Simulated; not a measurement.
For rutile TiO2 (P4₂/mnm, No. 136; start mp-1041565; run in a 12-atom cell, twice the 6-atom tetragonal unit cell that a and c describe), PBEsol (PAW) gives:

* **equilibrium lattice constant a**: 4.591 Å
* **lattice parameter c**: 2.939 Å
* **cohesive energy**: 7.32 eV/atom
* **band gap**: 1.87 eV

What does r²SCAN (PAW) give for the same quantities?


- lattice constant a: 4.597 Å (increases by 0.1 %)
- lattice parameter c: 2.954 Å (rises by 0.5 %)
- cohesive energy: 6.77 eV/atom (shrinks by 0.55 eV/atom)
- band gap: 2.22 eV (rises by 0.35 eV)

Changes are worked out from the printed values. Cohesive energies are taken against free spin-polarised atoms, with Ti in a quintet state (4 μB), not the triplet that is the real atom's ground state.

Unless a cell is named, each level is at its own relaxed cell (PBEsol 10.33, r²SCAN 10.40 Å³/atom).

Density-functional gaps are differences of (generalised) Kohn–Sham levels.

Caveats: the relaxation could not lower the start's symmetry, so the cell can be a saddle point above a distorted one (PBEsol, r²SCAN). The program's density-functional and Hartree–Fock values are scalar-relativistic unless marked +SOC, with PAW data made under PBE.

A start named mp-… is a Materials Project structure, which need not be a measured phase.
